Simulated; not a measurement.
Cell of (AlAs)6/(InAs)6 zinc blende (001) superlattice on InP, with its geometry taken from a PBE run:

```xyz
24
Lattice="4.2147 0.0000 0.0000 0.0000 4.2147 0.0000 0.0000 0.0000 35.7185" Properties=species:S:1:pos:R:3 pbc="T T T"
Al     0.0000     0.0000     0.0778
As     2.1074     0.0000     1.4546
Al     2.1074     2.1074     2.8299
As     0.0000     2.1074     4.2049
Al     0.0000     0.0000     5.5789
As     2.1074     0.0000     6.9532
Al     2.1074     2.1074     8.3274
As     0.0000     2.1074     9.7015
Al     0.0000     0.0000    11.0764
As     2.1074     0.0000    12.4517
Al     2.1074     2.1074    13.8286
As     0.0000     2.1074    15.1815
In     0.0000     0.0000    16.7985
As     2.1074     0.0000    18.3987
In     2.1074     2.1074    20.0016
As     0.0000     2.1074    21.6048
In     0.0000     0.0000    23.2087
As     2.1074     0.0000    24.8124
In     2.1074     2.1074    26.4162
As     0.0000     2.1074    28.0201
In     0.0000     0.0000    29.6233
As     2.1074     0.0000    31.2262
In     2.1074     2.1074    32.8264
As     0.0000     2.1074    34.4434
```

Calculation: HSE06 with spin-orbit coupling (plane waves to 420 eV, PAW).  Its k-point mesh 4×4×1, Fermi–Dirac width 0.01 eV. HSE06 ran on meshes of its own (4×4×1); its edges and gaps are taken over the mesh and over extra points off it, mostly where PBE has its edges.

Problem. Give the plane-averaged electrostatic potential energy of an electron along the normal (the smooth PAW potential), about its mean over the cell.

Solution. 
```
z (Å) | V (eV)
    0.000 | ##################### 0.56
    0.595 | ################ -0.23
    1.191 | ######################## 0.98
    1.786 | ###################### 0.70
    2.381 | ################# -0.04
    2.977 | ##################### 0.53
    3.572 | ############### -0.44
    4.167 | ########################### 1.53
    4.762 | ################ -0.26
    5.358 | #################### 0.45
    6.102 | ################ -0.27
    6.697 | ######################## 0.99
    7.293 | ###################### 0.64
    7.888 | ################## -0.03
    8.483 | ##################### 0.52
    9.078 | ############### -0.43
    9.674 | ########################### 1.54
   10.269 | ################ -0.28
   10.864 | ##################### 0.47
   11.460 | ################### 0.14
   12.055 | #################### 0.41
   12.650 | ######################### 1.22
   13.246 | ############### -0.39
   13.841 | ##################### 0.58
   14.436 | ############### -0.51
   15.032 | ########################### 1.50
   15.627 | ####################### 0.79
   16.222 | ############ -0.92
   16.817 |  -2.86
   17.413 | ############# -0.76
   18.157 | ############################ 1.61
   18.752 | ######################### 1.22
   19.348 | ############## -0.57
   19.943 |  -2.83
   20.538 | ########### -1.12
   21.133 | ####################### 0.82
   21.729 | ############################## 1.96
   22.324 | ################### 0.17
   22.919 | ### -2.31
   23.515 | #### -2.24
   24.110 | ################### 0.21
   24.705 | ############################## 1.99
   25.301 | ###################### 0.77
   25.896 | ########## -1.20
   26.491 |  -2.81
   27.087 | ############### -0.49
   27.682 | ########################## 1.29
   28.277 | ########################### 1.58
   28.872 | ################ -0.21
   29.468 | # -2.70
   30.212 | ############ -0.87
   30.807 | ######################## 0.98
   31.403 | ############################# 1.81
   31.998 | ################## -0.01
   32.593 | ## -2.52
   33.188 | ##### -2.03
   33.784 | ################### 0.29
   34.379 | ############################# 1.78
   34.974 | ################# -0.18
   35.570 | #################### 0.42
```
